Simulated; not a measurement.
ZnCu2GeS4: pressure series

Base system: ZnCu2GeS4 (space group I-4, No. 82).

```
CELL_PARAMETERS angstrom
     -2.67989     2.67989     5.32512
      2.67989    -2.67989     5.32512
      2.67989     2.67989    -5.32512
ATOMIC_POSITIONS crystal
  Cu 0.00000 0.00000 0.00000
  Cu 0.75000 0.25000 0.50000
  Zn 0.25000 0.75000 0.50000
  Ge 0.50000 0.50000 0.00000
  S  0.62882 0.61986 0.49515
  S  0.12470 0.13367 0.50485
  S  0.38014 0.87530 0.00897
  S  0.86633 0.37118 0.99103
```

Cell and atoms are relaxed at each pressure.

The values are results of PBE/PAW, no spin-orbit coupling, not measurements.

| pressure (GPa) | volume per atom (Å³/atom) |
|---|---|
| 0 | 19.122 |
| 0.9 | 18.892 |
| 2.1 | 18.613 |
| 4.5 | ? |
| 9 | 17.347 |
| 15 | 16.544 |

Question: Fit the third-order Birch–Murnaghan form P(V) = (3B₀/2)[(V₀/V)^(7/3) − (V₀/V)^(5/3)]·[1 + (3/4)(B₀′ − 4)((V₀/V)^(2/3) − 1)] (squares taken in P) to the rows shown and predict the withheld row.

Answer: Least squares on the printed values gives V₀ = 19.121 Å³/atom, B₀ = 73.1 GPa, B₀′ = 4.8; this predicts 18.115 Å³/atom, and the run gives 18.115 Å³/atom, in agreement.

Load acts through the strain it causes; cell and atoms are relaxed under it. Whether these cells are dynamically stable was not tested. No other phases were tried under pressure. All final runs are without spin polarisation.
